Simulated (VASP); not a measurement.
GaSb: stress against strain

GaSb (zinc blende, F-43m, 27.682 Å³/atom and stress up to 0.12 GPa in the relaxed cell, cube axes along x, y and z) under an equal strain ε along x and y, with z held. LDA in VASP (plane waves, PAW), 480 eV, 10×10×10 Γ-centred mesh, Gaussian smearing 0.05 eV; ions are relaxed, or left where forces stay under 0.02 eV/Å, within the symmetry of each cell. Stress is positive for a compressed cell.

Here s stands for strain and y for stress xx.

| strain (%) | stress xx (GPa) |
|---|---|
| -3.00 | ? |
| -1.50 | 2.20 |
| -1.00 | 1.47 |
| -0.50 | 0.78 |
| 0.00 | 0.12 |
| 0.50 | -0.49 |
| 1.00 | -1.07 |
| 1.50 | -1.63 |

**Question.** Fit y against s with a straight line, and predict the withheld value at s = -3.00.

**Answer.** Means: s 0, y 0.197. About the means, the sum of products is -8.9200 and the sum of squares of s is 7.0000; the slope is their ratio. Least squares gives y = 0.197 - 1.2743·s. Residuals (row less fit): 0.092, -0.001, -0.054, -0.077, -0.050, 0.007, 0.084; standard error 0.073 (degrees of freedom: 5). The slope gives the elastic constants C11 + C12 = 127 ± 3 GPa (± standard error of the fit, which holds the terms cut off). At the withheld row, y = 0.197 - 1.2743 × (-3.0) = 4.020 GPa. The calculation gives 4.60 GPa, 0.580 GPa above the prediction (9.3 % of the range of y in the table). The row lies outside the fitted rows, so this is an extrapolation. From the scatter of the fitted rows alone, a prediction at this place has a standard error of 0.114 GPa, so the miss is 5.1 times that.

A polynomial of degree 2 through the 12 other runs of the series gives 4.56 there, so most of the miss is curvature that the fit leaves out. This level leaves no gap over 0.05 eV at strain 0.50 %. Spin-orbit coupling is left out, which can shift these values for the heavy elements here. Rows are the converged runs of the series near zero and its far end, less any whose ions stayed unrelaxed beside relaxed ones; series whose fitted rows scatter by over a few per cent of the range, as at a crossing or softening among them, aren't shown in this form. Most that stay on the fit to the last digits aren't either.
